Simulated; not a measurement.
HfC, response to strain

The reference is HfC in the rock salt structure (space group Fm-3m, No. 225; a = 4.651 Å; relaxed with 0.1 eV smearing). Axes: x, y, z lie along the cube axes.

Strains are applied to the cell and any free atomic positions relax; under biaxial strain the out-of-plane vector relaxes too.

Method: PBE, spin-orbit coupling left out.

Notes on the quantities. energy relative to the base: free energy F.

| variant | shortest interatomic distance | energy relative to the base | out-of-plane strain |
|---|---|---|---|
| base | 2.326 Å | 0 meV/atom | – |
| biaxial strain −2.50 %, plane normal [111], relaxed out of plane | 2.297 Å | +27 meV/atom | +1.31 % |
| biaxial strain −2.08 %, plane normal [111], relaxed out of plane | 2.302 Å | +18 meV/atom | +1.09 % |
| biaxial strain −1.67 %, plane normal [111], relaxed out of plane | 2.307 Å | +12 meV/atom | +0.87 % |
| biaxial strain −1.25 %, plane normal [111], relaxed out of plane | 2.311 Å | +6.6 meV/atom | +0.65 % |
| biaxial strain −0.83 %, plane normal [111], relaxed out of plane | 2.316 Å | +2.9 meV/atom | +0.43 % |
| biaxial strain +0.42 %, plane normal [111], relaxed out of plane | 2.331 Å | [?] | -0.22 % |
| biaxial strain +1.25 %, plane normal [111], relaxed out of plane | [?] | +6.2 meV/atom | -0.64 % |
| biaxial strain +2.08 %, plane normal [111], relaxed out of plane | 2.350 Å | +17 meV/atom | -1.07 % |
| biaxial strain +2.50 %, plane normal [111], relaxed out of plane | 2.355 Å | +24 meV/atom | -1.29 % |

Q: Fill in the withheld entries from the trend.

A: 
- biaxial strain +0.42 %, plane normal [111], relaxed out of plane, energy relative to the base: +0.7 meV/atom
- biaxial strain +1.25 %, plane normal [111], relaxed out of plane, shortest interatomic distance: 2.340 Å

Stability against distortions was not tested. All final runs are without spin polarisation.
